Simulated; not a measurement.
Start from MgTe in the wurtzite structure (space group P6_3mc, No. 186; a = 4.608 Å, c = 7.501 Å).

Now apply this change: a hydrostatic pressure of 5 GPa.

Levels (PAW): PBE (420 eV, no spin-orbit coupling); PBE+SOC (420 eV, noncollinear with spin-orbit coupling).

The geometry is relaxed with PBE.

| Item | Result |
|---|---|
| PBE electron mass | 0.17 mₑ along c, 0.19 mₑ across (at Γ) |
| PBE band gap | 2.91 eV |
| PBE valence-band top at Γ | 0.00, -0.01, -0.01 eV |

### Question
Predict the electron mass, band gap and valence-band top at Γ from PBE+SOC.

### Answer
The electron mass goes from 0.17 mₑ along c, 0.19 mₑ across (at Γ) to 0.16 mₑ along c, 0.18 mₑ across (at Γ); the band gap falls by 0.27 eV to 2.64 eV; the valence-band top at Γ (three highest Kramers pairs, from the VBM) changes from 0.00, -0.01, -0.01 eV to 0.00, -0.01, -0.58 eV. The pairs are counted by energy alone, so the third need not be the spin-orbit split-off level: in wurtzite, another valence level folded to Γ can lie above it, and -0.58 eV should not be read as the spin-orbit splitting.

Single points use the geometry relaxed with PBE. The spin-orbit shifts are approximate. With Te present, leaving out spin-orbit coupling can change the band edges. Load acts through the strain it causes; cell and atoms are relaxed under it. Masses are band curvatures over ±0.01 Å⁻¹ around the edge. No phonon test of stability was made. Tetrahedral semiconductors of this kind turn to denser phases somewhere between about 1 and 50 GPa; those were not computed, so compressed cells here can lie past the real transition.
